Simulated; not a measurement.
Take ZnS in the wurtzite structure (space group P6_3mc, No. 186; a = 3.845 Å, c = 6.306 Å) as the base.

Perturbation: the cell is scaled by 1.0138 in all directions, atoms relaxed at fixed cell.

Levels (PAW, earlier PAW set): PBE (420 eV, spin-orbit coupling left out); r2SCAN (500 eV, no spin-orbit coupling).

The geometry is relaxed with PBE.

* **PBE electron mass**: 0.15, 0.17, 0.17 mₑ (at Γ)
* **PBE lowest conduction level above the VBM at special points**: Γ 1.90 eV; A 3.34 eV; L 3.51 eV; M 3.70 eV
* **PBE pressure**: -2.60 GPa

With r2SCAN at the same geometry, the electron mass (principal values) becomes 0.17, 0.19, 0.19 mₑ (at Γ) (PBE: 0.15, 0.17, 0.17 mₑ (at Γ)); the lowest conduction level above the VBM at special points changes from Γ 1.90 eV; A 3.34 eV; L 3.51 eV; M 3.70 eV to Γ 2.45 eV; A 3.87 eV; L 3.93 eV; M 4.08 eV; the pressure falls by 2.116 GPa to -4.71 GPa (more strongly under tension).

Single points use the geometry relaxed with PBE. Their cutoffs differ, which shifts pressures a little. The levels and masses belong to the bands next to the band gap. The cells carry an imposed strain or load. Effective masses come from finite differences of ±0.01 Å⁻¹. Whether these cells are dynamically stable was not tested.
